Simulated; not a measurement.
A structure of La(Ga,Sc)O3 alloy cell GaLa4Sc3O12 (perovskite start) off equilibrium:

```
CELL_PARAMETERS angstrom
      4.01905     4.01194     0.00524
     -4.09055     4.08317     0.01255
     -0.00754     0.01790     8.07928
ATOMIC_POSITIONS crystal
  La 0.98753 0.95922 0.00307
  La 0.01198 0.04492 0.49534
  La 0.50983 0.45682 0.00355
  La 0.49077 0.54939 0.49527
  Ga 0.49981 0.00286 0.24940
  Sc 0.49981 0.00303 0.74967
  Sc 0.00054 0.50197 0.24921
  Sc 0.00030 0.50227 0.74924
  O  0.40440 0.03448 0.00594
  O  0.59554 0.97145 0.49278
  O  0.09650 0.53874 0.00053
  O  0.90527 0.46772 0.49841
  O  0.21705 0.79642 0.29988
  O  0.20063 0.80259 0.69565
  O  0.78330 0.20886 0.19912
  O  0.79951 0.20345 0.80270
  O  0.29508 0.28745 0.29937
  O  0.30211 0.30253 0.69897
  O  0.70536 0.71753 0.19926
  O  0.69960 0.70410 0.80033
```

All values below come from PBE (plane waves to 420 eV, PAW). Spin–orbit coupling is left out. Its k-point mesh 4×4×3, Fermi–Dirac width 0.01 eV.

Question: What forces act on the atoms (eV/Å, in the order given), and what is the pressure?

Answer: 
```
atom      Fx      Fy      Fz
----  ------  ------  ------
La1   -0.058   0.034  -0.038
La2    0.040  -0.016   0.044
La3   -0.014  -0.007  -0.061
La4    0.032  -0.007   0.049
Ga5    0.009   0.004  -0.005
Sc6    0.008   0.005  -0.018
Sc7   -0.025   0.008   0.016
Sc8   -0.009   0.022   0.009
O9     0.057  -0.044  -0.022
O10   -0.040   0.035   0.027
O11    0.071  -0.104  -0.019
O12   -0.080   0.063  -0.006
O13   -0.005  -0.029  -0.033
O14    0.029   0.024   0.037
O15    0.017   0.029   0.020
O16   -0.008  -0.016  -0.011
O17   -0.073  -0.001  -0.058
O18   -0.089  -0.050   0.017
O19    0.062   0.017   0.071
O20    0.077   0.033  -0.021
```

Pressure: -0.32 GPa.
